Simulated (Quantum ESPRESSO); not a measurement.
**Worked example: self-consistent single point of FeAs₂ (P1, 6 atoms in the cell) in Quantum ESPRESSO**

Level of theory: LDA (PZ), PSlibrary ultrasoft (LDA) pseudopotentials (plane waves; Quantum ESPRESSO 7.5).

Input:

```fortran
&control
  calculation = 'scf',
  prefix = 'FeAs2',
  outdir = './tmp',
  pseudo_dir = './',
  tprnfor = .true.,
  tstress = .true.,
/
&system
  ibrav = 0,
  nat = 6,
  ntyp = 2,
  ecutwfc = 55,
  ecutrho = 330,
  occupations = 'smearing',
  smearing = 'fermi-dirac',
  degauss = 0.000734986,
/
&electrons
  conv_thr = 1e-10,
/
ATOMIC_SPECIES
Fe    55.8450  Fe.pz-n-rrkjus_psl.1.0.0.UPF
As    74.9216  As.pz-n-rrkjus_psl.1.0.0.UPF
CELL_PARAMETERS angstrom
   5.246100000     0.000000000     0.000000000
   0.000000000     5.960220000     0.000000000
   0.000000000     0.000000000     2.873880000
ATOMIC_POSITIONS crystal
Fe    0.004789000   -0.004795000    0.002855000
Fe    0.484005000    0.499740000    0.497243000
As    0.186257000    0.362821000   -0.016444000
As    0.826840000    0.639876000    0.004105000
As    0.674414000    0.146299000    0.493326000
As    0.323695000    0.856058000    0.518916000
K_POINTS automatic
3 3 5  0 0 0
```

Log, with long lists cut:

```
     file Fe.pz-n-rrkjus_psl.1.0.0.UPF: wavefunction(s)  3D renormalized
     G-vector sticks info
     --------------------
     sticks:   dense  smooth     PW     G-vecs:    dense   smooth      PW
     Sum        2933    1955    561                61343    33463    5157

     bravais-lattice index     =            0
     lattice parameter (alat)  =       9.9137  a.u.
     unit-cell volume          =     606.4068 (a.u.)^3
     number of atoms/cell      =            6
     number of atomic types    =            2
     number of electrons       =        36.00
     number of Kohn-Sham states=           22
     kinetic-energy cutoff     =      55.0000  Ry
     charge density cutoff     =     330.0000  Ry
     scf convergence threshold =      1.0E-10
     mixing beta               =       0.7000
     number of iterations used =            8  plain     mixing
     Exchange-correlation= LDA
                           (   1   1   0   0   0   0   0)

     crystal axes: (cart. coord. in units of alat)
               a(1) = (   1.000000   0.000000   0.000000 )
               a(2) = (   0.000000   1.136124   0.000000 )
               a(3) = (   0.000000   0.000000   0.547813 )

     reciprocal axes: (cart. coord. in units 2 pi/alat)
               b(1) = (  1.000000  0.000000  0.000000 )
               b(2) = (  0.000000  0.880186  0.000000 )
               b(3) = (  0.000000  0.000000  1.825442 )

     ./Fe.pz-n-rrkjus_psl.1.0.0.UPF
     Pseudo is Ultrasoft + core correction, Zval =  8.0
     Using radial grid of 1191 points,  6 beta functions with:
     Q(r) pseudized with 0 coefficients

     ./As.pz-n-rrkjus_psl.1.0.0.UPF
     Pseudo is Ultrasoft + core correction, Zval =  5.0
     Using radial grid of 1209 points,  4 beta functions with:
     Q(r) pseudized with 0 coefficients

     atomic species   valence    mass     pseudopotential
     Fe                8.00    55.84500     Fe( 1.00)
     As                5.00    74.92160     As( 1.00)

     No symmetry found

   Cartesian axes

     site n.     atom                  positions (alat units)
         1        Fe     tau(   1) = (   0.0047890  -0.0054477   0.0015640  )
         2        Fe     tau(   2) = (   0.4840050   0.5677666   0.2723960  )
         3        As     tau(   3) = (   0.1862570   0.4122096  -0.0090082  )
         4        As     tau(   4) = (   0.8268400   0.7269785   0.0022488  )
         5        As     tau(   5) = (   0.6744140   0.1662138   0.2702502  )
         6        As     tau(   6) = (   0.3236950   0.9725880   0.2842688  )

     number of k points=    23  Fermi-Dirac smearing, width (Ry)=  0.0007
                       cart. coord. in units 2pi/alat
        k(    1) = (   0.0000000   0.0000000   0.0000000), wk =   0.0444444
        k(    2) = (   0.0000000   0.0000000   0.3650883), wk =   0.0888889
        k(    3) = (   0.0000000   0.0000000   0.7301766), wk =   0.0888889
   [... 20 lines left out ...]

     Dense  grid:    61343 G-vectors     FFT dimensions: (  60,  72,  32)

     Smooth grid:    33463 G-vectors     FFT dimensions: (  48,  54,  25)

     Initial potential from superposition of free atoms

     starting charge      35.9984, renormalised to      36.0000

     Self-consistent Calculation

     iteration #  1     ecut=    55.00 Ry     beta= 0.70
     Davidson diagonalization with overlap
     ethr =  1.00E-02,  avg # of iterations =  2.0

     total energy              =    -203.72932754 Ry
     estimated scf accuracy    <       0.49646305 Ry

     iteration #  2     ecut=    55.00 Ry     beta= 0.70
     Davidson diagonalization with overlap
     ethr =  1.38E-03,  avg # of iterations =  6.2

     total energy              =    -202.83911550 Ry
     estimated scf accuracy    <      13.39269591 Ry

     iteration #  3     ecut=    55.00 Ry     beta= 0.70
     Davidson diagonalization with overlap
     ethr =  1.38E-03,  avg # of iterations =  5.0

     total energy              =    -204.02641522 Ry
     estimated scf accuracy    <       0.02758644 Ry

   [... 11 blocks of this kind left out ...]

     iteration # 15     ecut=    55.00 Ry     beta= 0.70
     Davidson diagonalization with overlap
     ethr =  2.21E-12,  avg # of iterations =  3.8

     total energy              =    -204.03867549 Ry
     estimated scf accuracy    <          1.8E-09 Ry

     iteration # 16     ecut=    55.00 Ry     beta= 0.70
     Davidson diagonalization with overlap
     ethr =  2.21E-12,  avg # of iterations =  1.2

     End of self-consistent calculation

          k = 0.0000 0.0000 0.0000 (  4205 PWs)   bands (ev):

    -4.2554  -1.5552  -0.8480  -0.2272   3.9066   4.7870   6.2506   6.7496
     6.8961   7.4665   8.5232   8.9426   9.0324   9.1982   9.6236   9.9402
    10.0379  10.1191  11.8416  12.7450  14.3193  15.0485

          k = 0.0000 0.0000 0.3651 (  4181 PWs)   bands (ev):

    -3.5889  -1.0131  -0.2836   0.2842   4.6342   5.3540   6.2923   7.0528
     7.2786   7.4707   7.7585   8.7000   8.7793   9.0709   9.5183   9.5599
     9.7705   9.8376  10.5987  11.9027  11.9764  13.1253

   [... 21 blocks of this kind left out ...]

     the Fermi energy is    10.3809 ev

!    total energy              =    -204.03867549 Ry
     estimated scf accuracy    <          8.4E-11 Ry
     smearing contrib. (-TS)   =      -0.00000000 Ry
     internal energy E=F+TS    =    -204.03867549 Ry

     The total energy is F=E-TS. E is the sum of the following terms:
     one-electron contribution =       5.28215888 Ry
     hartree contribution      =      29.89008897 Ry
     xc contribution           =    -107.00327074 Ry
     ewald contribution        =    -132.20765260 Ry

     convergence has been achieved in  16 iterations

     Forces acting on atoms (cartesian axes, Ry/au):

     atom    1 type  1   force =    -0.01948650    0.02567962   -0.00067684
     atom    2 type  1   force =     0.06785471    0.01268438   -0.00280103
     atom    3 type  2   force =    -0.03644047   -0.02535394    0.01247730
     atom    4 type  2   force =    -0.02023438   -0.00565606   -0.00191574
     atom    5 type  2   force =     0.02004688   -0.02860833    0.00347626
     atom    6 type  2   force =    -0.01174024    0.02125434   -0.01055995

     Total force =     0.101576     Total SCF correction =     0.000011

          total   stress  (Ry/bohr**3)                   (kbar)     P=      -49.50
  -0.00031916   0.00000551  -0.00004774          -46.95        0.81       -7.02
   0.00000551  -0.00039291  -0.00000272            0.81      -57.80       -0.40
  -0.00004774  -0.00000272  -0.00029745           -7.02       -0.40      -43.76

   JOB DONE.
```

The run converged in 16 iterations.

The starting cell comes from a database of computed structures (which also holds hypothetical and non-ambient phases and stackings), without a prior relaxation at this level. Its atoms were displaced at random from the sites of space group no. 58. With a pressure of about -5 GPa the cell is away from its equilibrium volume at this level. Forces in this geometry exceed 1 eV/Å.

Cost on one core of a shared machine: roughly 50 s.
